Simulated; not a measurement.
A calculation on Ni3Ge (Pm-3m, No. 221, 4 atoms in the cell; start mp-21008) returned lattice constant a 3.536 Å, cohesive energy 5.26 eV/atom.

### Question
Which level of theory produced these numbers?
A) LDA
B) PBEsol
C) PBE-D3(BJ)
D) r²SCAN+rVV10

### Answer
C, PBE-D3(BJ)

The others give: LDA 3.489 Å, 6.06 eV/atom; PBEsol 3.525 Å, 5.48 eV/atom; r²SCAN+rVV10 3.523 Å, 4.95 eV/atom.

Unless a cell is named, each level is at its own relaxed cell (LDA 10.62, PBE-D3(BJ) 11.05, PBEsol 10.95, r²SCAN+rVV10 10.93 Å³/atom).

The crystal itself was run without spin with LDA, PBEsol, r²SCAN+rVV10, PBE-D3(BJ); a magnetic state was not tried in these runs.

Caveats: the relaxation could not lower the start's symmetry, so the cell can be a saddle point above a distorted one (LDA, PBEsol, r²SCAN+rVV10, PBE-D3(BJ)). The program's density-functional and Hartree–Fock values are scalar-relativistic unless marked +SOC, with PAW data made under PBE.

A start named mp-… is a Materials Project structure, which need not be a measured phase.
